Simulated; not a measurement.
Start of a relaxation of Sr(Zr,Hf)O3 alloy cell HfSr4Zr3O12 (GdFeO3-type perovskite start), prepared with a machine-learned potential:

```xyz
20
Lattice="0.0005 -0.0007 5.8365 5.8825 -0.0009 0.0005 -0.0012 8.2698 -0.0010" Properties=species:S:1:pos:R:3 pbc="T T T"
Sr     3.1101     2.0761     0.0361
Sr     2.7715     6.1922     5.7999
Sr     5.7100     6.1917     2.9567
Sr     0.1717     2.0766     2.8793
Zr     0.0000     0.0000     0.0000
Zr     2.9415    -0.0008     2.9185
Hf     2.9409     4.1341     2.9180
Zr    -0.0006     4.1349    -0.0005
O      1.6815     3.8167     1.2686
O      4.2002     4.4515     4.5674
O      1.2803     4.4516     4.1626
O      4.6014     3.8167     1.6734
O      4.6324     0.3296     1.6840
O      1.2493     7.9386     4.1521
O      4.1884     7.9344     4.5999
O      1.6933     0.3338     1.2361
O      5.7559     2.0688     5.3963
O      0.1258     6.1995     0.4398
O      3.0580     6.1832     2.4896
O      2.8237     2.0850     3.3464
```

Computed with PBE (plane waves to 420 eV, PAW). Spin–orbit coupling is left out. Its k-point mesh 4×4×3, Fermi–Dirac width 0.01 eV.

Held fixed: nothing of the cell; free forces relaxed under 0.03 eV/Å.

Problem. What does it relax into, and how much energy is released?

Solution. The energy falls by 0.026 eV, and the end has space group P-1.

```xyz
20
Lattice="-0.0002 -0.0002 5.8203 5.8681 0.0002 -0.0002 0.0003 8.2486 -0.0003" Properties=species:S:1:pos:R:3 pbc="T T T"
Sr     3.1099     2.0659     0.0385
Sr     2.7582     6.1826     5.7812
Sr     5.6922     6.1826     2.9491
Sr     0.1759     2.0659     2.8706
Zr     0.0000     0.0000     0.0000
Zr     2.9339     0.0000     2.9100
Hf     2.9341     4.1242     2.9099
Zr     0.0001     4.1243    -0.0002
O      1.6667     3.8021     1.2642
O      4.2014     4.4464     4.5555
O      1.2752     4.4457     4.1654
O      4.5929     3.8028     1.6543
O      4.6112     0.3223     1.6652
O      1.2569     7.9262     4.1545
O      4.1904     7.9246     4.5750
O      1.6777     0.3239     1.2447
O      5.7571     2.0628     5.3869
O      0.1110     6.1857     0.4328
O      3.0420     6.1799     2.4798
O      2.8261     2.0686     3.3399
```
